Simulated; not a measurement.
## How far PBE and r2SCAN part for ZnCu2SnSe4

Start from ZnCu2SnSe4 (space group I-4, No. 82; a = 5.764 Å, c = 11.526 Å).

(Cell as relaxed with PBE.)

Levels (PAW): PBE (420 eV, no spin-orbit coupling); r2SCAN (500 eV, without spin-orbit coupling).

Each level relaxes its own structure.

```tsv
quantity	PBE	r2SCAN
volume per atom	23.93 Å³	…
lattice parameter a	5.764 Å	…
lattice parameter c	11.526 Å	…
```

Question: Given the PBE results, estimate those of r2SCAN.

Answer: 
- volume per atom, r2SCAN: 23.11 Å³
- lattice parameter a, r2SCAN: 5.699 Å
- lattice parameter c, r2SCAN: 11.382 Å

PBE's volume per atom lies 0.82 Å³ above r2SCAN's (3.6 %); PBE's lattice parameter a lies 0.0644 Å above r2SCAN's (1.1 %); PBE's lattice parameter c lies 0.1435 Å above r2SCAN's (1.3 %). Neither level is exact; r2SCAN is the comparison here, not a measurement.

Stability against distortions was not tested. The final runs are not spin-polarised.
